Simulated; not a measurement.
What Cl → Br does to hypothetical zinc blende KCl

The reference is KCl in the zinc blende structure (space group F-43m, No. 216; a = 6.9516 Å; a hypothetical phase, not in the database extracts checked).

Now apply this change: Br takes the place of Cl on all its sites, then cell and atoms are relaxed.

Method: PBEsol (PAW, no spin-orbit coupling). Γ-centred 8×8×8 mesh, Fermi–Dirac width 0.05 eV.

```
quantity                                  base          changed        shift
-----------------------------  ---------------  ---------------  -----------
density                             1.47 g/cm³       2.02 g/cm³  +0.55 g/cm³
space group                    F-43m (No. 216)  F-43m (No. 216)            –
shortest interatomic distance          3.010 Å          3.165 Å     +0.155 Å
band gap                               4.84 eV          4.34 eV    -0.509 eV
gap character                  indirect, X → Γ  indirect, Σ → Γ            –
smallest direct gap                    4.90 eV          4.36 eV     -0.54 eV
width of the top valence band          0.05 eV          0.02 eV     -0.03 eV
electron mass                   0.54 mₑ (at Γ)   0.49 mₑ (at Γ)            –
```

Final structure:

```xyz
2
Lattice="0.0000 3.6549 3.6549 3.6549 0.0000 3.6549 3.6549 3.6549 0.0000" Properties=species:S:1:pos:R:3 pbc="T T T"
Br     5.4823     5.4823     5.4823
K      0.0000     0.0000     0.0000
```

Σ is the line from Γ to K. Effective masses come from finite differences of ±0.01 Å⁻¹. Stability against distortions was not tested. As relaxed here, KBr is a hypothetical phase, not in the database extracts checked.
